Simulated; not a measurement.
**Response to strain in BN**

The reference is BN in the wurtzite structure (space group P6_3mc, No. 186; a = 2.5232 Å, c = 4.1751 Å). Axes: x lies along a and z along c of the hexagonal cell.

Each strain is applied along x with the other cell strains held at zero, and any free atomic positions relax.

All numbers come from DFT with LDA, PAW potentials and a 420 eV plane-wave cutoff, no SOC.

Notes on the quantities. pressure: mean of the normal stresses, compression positive; energy relative to the base: free energy F.

```csv
variant,electron mass,pressure,smallest direct gap,band gap,energy relative to the base
base,"0.30 mₑ along c, 0.50 mₑ across (at K)",0.00 GPa,8.29 eV,4.93 eV,0 meV/atom
uniaxial strain ε_xx = +0.60 %,"0.30 mₑ along z, 0.50 mₑ across (off the special points)",-2.36 GPa,8.23 eV,4.93 eV,+0.6 meV/atom
uniaxial strain ε_xx = +1.20 %,"0.30 mₑ along z, 0.50 mₑ across (off the special points)",-4.63 GPa,8.12 eV,4.94 eV,+2.5 meV/atom
uniaxial strain ε_xx = +1.80 %,"0.30 mₑ along z, 0.50 mₑ across (off the special points)",-6.82 GPa,8.01 eV,4.94 eV,+5.5 meV/atom
uniaxial strain ε_xx = +2.40 %,"0.29 mₑ along z, 0.48 mₑ across (off the special points)",-8.93 GPa,7.90 eV,4.94 eV,+9.7 meV/atom
uniaxial strain ε_xx = +3.00 %,"0.30 mₑ along z, 0.51 mₑ across (off the special points)",-10.96 GPa,7.80 eV,4.95 eV,+15 meV/atom
```

Masses are band curvatures over ±0.01 Å⁻¹ around the lowest sampled k-point, so their scatter of a few hundredths of mₑ between strains is no trend. No phonon test of stability was made. Labels are those of the standard path for the cell's own space group. The hexagonal cell's K is no special point of the strained, orthorhombic cells, so "off the special points" need not mean that the band edge has left it.
